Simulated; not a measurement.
Base system: Ge in the diamond structure (space group Fd-3m, No. 227; a = 5.676 Å).

Structures relaxed with DFT with PBEsol, PAW potentials and a 420 eV plane-wave cutoff, without spin-orbit coupling.

Base:

Simulated powder pattern, Cu Kα, λ = 1.54184 Å (kinematic, ideal powder, no thermal factors, no anomalous dispersion; the 10 strongest lines at most, above 2 %, up to 2θ = 90°):

| 2θ (°) | I/Imax (%) | hkl |
|---|---|---|
| 27.21 | 100 | (111) |
| 45.18 | 75 | (220) |
| 53.55 | 45 | (311) |
| 65.81 | 12 | (400) |
| 72.60 | 18 | (331) |
| 83.42 | 24 | (422) |
| 89.78 | 14 | (333) |

The change: Sn replaces 50.0 % of the Ge, ordered in a cell of 8 atoms (starting symmetry C2/m) and fully relaxed.

Starting cell:

```
CELL_PARAMETERS angstrom
      0.00000    -3.06926    -3.06926
     -3.06926    -3.06926     6.13852
     -6.13852     3.06926    -3.06926
ATOMIC_POSITIONS crystal
  Ge 0.87500 0.75000 0.62500
  Sn 0.37500 0.75000 0.12500
  Ge 0.62500 0.25000 0.87500
  Sn 0.12500 0.25000 0.37500
  Sn 0.31250 0.62500 0.43750
  Ge 0.81250 0.62500 0.93750
  Sn 0.06250 0.12500 0.68750
  Ge 0.56250 0.12500 0.18750
```

Problem. Predict the new powder pattern.

Solution. 
Simulated powder pattern, Cu Kα, λ = 1.54184 Å (kinematic, ideal powder, no thermal factors, no anomalous dispersion; the 10 strongest lines at most, above 2 %, up to 2θ = 90°):

```
2θ (°)  d (Å)  I/Imax (%)       hkl
------  -----  ----------  --------
25.20   3.535         100     (111)
25.26   3.525          55  (2 0 -2)
25.32   3.518          53     (400)
41.73   2.164          51  (1 1 -3)
41.78   2.162          27     (020)
41.80   2.161          53     (511)
42.02   2.150          25  (6 0 -2)
49.29   1.849          24     (313)
49.45   1.843          17  (2 2 -2)
49.48   1.842          17     (420)
```

The indices refer to each structure's own conventional cell; one index is shown for lines that coincide. The space group is now C2/m (No. 12).

Each cell is one ordered arrangement of few atoms, which overstates ordering effects compared with a random alloy. No phonon test of stability was made. The final runs are not spin-polarised.
